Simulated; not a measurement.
A structure of Co, three planes-slab on hcp Os, six planes-slab (a run towards one local minimum of the spacing) (layers strained to one cell; started ferromagnetic) off equilibrium:

```
CELL_PARAMETERS angstrom
      2.71493     0.00000     0.00000
     -1.35746     2.35120     0.00000
      0.00000     0.00000    35.21000
ATOMIC_POSITIONS crystal
  Os 0.33333 0.66666 0.25561
  Os 0.66666 0.33333 0.31786
  Os 0.33333 0.66666 0.38012
  Os 0.66666 0.33333 0.44237
  Os 0.33333 0.66666 0.50463
  Os 0.66666 0.33333 0.56688
  Co 0.00000 0.00000 0.63079
  Co 0.66666 0.33333 0.68759
  Co 0.00000 0.00000 0.74439
```
Starting moments (μB, in the order of the record's atoms Os Os Os Os Os Os Co Co Co): 0.0 0.0 0.0 0.0 0.0 0.0 1.7 1.7 1.7.

These are PBE+D3(BJ) (plane waves to 420 eV, PAW) values and carry that method's errors. Scalar-relativistic, without spin–orbit coupling. Its k-point mesh 18×18×1, Fermi–Dirac width 0.05 eV. A dipole correction is on.

Question: What forces act on the atoms (eV/Å, in the order given)?

Answer: 
```tsv
atom	Fx	Fy	Fz
Os1	0.000	0.000	1.185
Os2	0.000	0.000	-0.771
Os3	0.000	0.000	-0.384
Os4	0.000	0.000	0.470
Os5	0.000	0.000	0.276
Os6	0.000	0.000	0.194
Co7	0.000	0.000	-0.195
Co8	0.000	0.000	0.231
Co9	0.000	0.000	-1.005
```
